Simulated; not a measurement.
Results of PBEsol (PAW) for fluorite PbF2 (high-temperature phase).

Numerical settings: plane-wave cutoff 520 eV, 8×8×8 k mesh, perturbation theory, scalar-relativistic PAW data made under PBE.

The cell has the measured lattice: a = 5.9306 Å, b = 5.9306 Å, c = 5.9306 Å, α = 90.00°, β = 90.00°, γ = 90.00°.

Q: Predict the high-frequency dielectric constant and dielectric constant ε0 (ions relaxed).

A: 
- high-frequency dielectric constant = 3.39
- dielectric constant ε0 (ions relaxed) = 34.2

Note: the cell isn't this level's own, so it is under some stress, which shifts stiffness and frequencies.

Spin–orbit coupling is not included; it can shift volumes and moduli of such heavy elements.

The result took roughly 5 core-minutes.
